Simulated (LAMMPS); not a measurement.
Atomistic model of a symmetric tilt boundary about [111] in Pd (fcc), boundary plane (21-3) of one grain on (12-3) of the other.

Computed with classical force field (static), pair style eam, the elements' _u3.eam files (universal-3 set of Foiles, Baskes and Daw), run in LAMMPS.

```json
{
 "boundary energy (lowest found)": "0.776 J/m²",
 "excess_volume": "0.19 Å",
 "Σ": "21",
 "rotation_about_the_axis": "21.79 °",
 "disorientation (full cubic symmetry)": "21.79 °",
 "largest_excess_energy_of_an_atom": "0.30 eV",
 "lattice constant at 0 K": "3.890 Å",
 "cost": "very roughly 100 core-seconds"
}
```

Potential: the _u3.eam files of the LAMMPS distribution; the Cu file's header cites Foiles et al, Phys Rev B, 33, 7983 (1986).
